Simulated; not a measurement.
A structure of Pb 3C slid on a slip plane off equilibrium:

```
CELL_PARAMETERS angstrom
      3.56355     0.00000     0.00000
     -1.78178     3.08613     0.00000
      0.00000     1.23445    26.18665
ATOMIC_POSITIONS crystal
  Pb 0.00000 0.00000 0.00000
  Pb 0.31111 0.62222 0.11111
  Pb 0.62222 0.24445 0.22222
  Pb 0.93333 0.86667 0.33333
  Pb 0.24444 0.48889 0.44444
  Pb 0.55556 0.11111 0.55556
  Pb 0.86667 0.73333 0.66667
  Pb 0.17778 0.35556 0.77778
  Pb 0.48889 0.97778 0.88889
```

Method: PBE (plane waves to 420 eV, PAW). No spin–orbit coupling. Its k-point mesh 27×27×5, Fermi–Dirac width 0.1 eV.

Question: What forces act on the atoms (eV/Å, in the order given)?

Answer: 
```tsv
atom	Fx	Fy	Fz
Pb1	0.000	-0.002	0.115
Pb2	0.000	0.003	0.013
Pb3	0.000	-0.007	-0.019
Pb4	0.000	0.004	0.004
Pb5	0.000	0.000	0.000
Pb6	0.000	-0.004	-0.004
Pb7	0.000	0.007	0.019
Pb8	0.000	-0.003	-0.013
Pb9	0.000	0.002	-0.115
```
